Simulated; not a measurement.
Start of a relaxation of rock salt TiN, (001) cell, strained to ScN +1.0% (held in plane at the lattice of ScN strained by +1 %):

```xyz
4
Lattice="3.2220 0.0000 0.0000 0.0000 3.2220 0.0000 0.0000 0.0000 4.0216" Properties=species:S:1:pos:R:3 pbc="T T T"
Ti     0.0000     0.0000     0.0000
N      1.6110     1.6110     0.0000
Ti     1.6110     1.6110     2.0108
N      0.0000     0.0000     2.0108
```

Computed with PBE (plane waves to 420 eV, PAW). No spin–orbit coupling; the runs are not spin-polarised. Its k-point mesh 12×12×9, Fermi–Dirac width 0.05 eV.

Held fixed: cell quantities a, b, angles; free forces relaxed under 0.01 eV/Å.

### Question
What does it relax into, and how much energy is released?

### Answer
The energy falls by 0.062 eV, and the end has space group I4/mmm, which the start had and the run cannot lower.

```xyz
4
Lattice="3.2220 0.0000 0.0000 0.0000 3.2220 0.0000 0.0000 0.0000 4.1252" Properties=species:S:1:pos:R:3 pbc="T T T"
Ti     0.0000     0.0000     0.0000
N      1.6110     1.6110     0.0000
Ti     1.6110     1.6110     2.0626
N      0.0000     0.0000     2.0626
```
